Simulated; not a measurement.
Gap of rock salt AlN, (001) cell, strained to MgO (AlN held in this type, which need not be the stable form; held in plane at the lattice of MgO), on one geometry relaxed at PBE.

Values marked by level come from PBE (plane waves to 420 eV, PAW); r2SCAN (plane waves to 500 eV, PAW); HSE06 (plane waves to 420 eV, PAW). Geometries and values that name no level are of the first. No spin–orbit coupling; PBE gaps are too small against experiment. Its k-point mesh 10×10×8, Fermi–Dirac width 0.01 eV. HSE06 ran on meshes of its own (7×7×5); its edges and gaps are taken over the mesh and over extra points off it, mostly where PBE has its edges.

| level | gap (eV) |
|---|---|
| PBE | 3.43 |
| r2SCAN | ? |
| HSE06 | 4.70 |

Task: Complete the blanks.

Result: 
- r2SCAN, gap (eV): 4.25
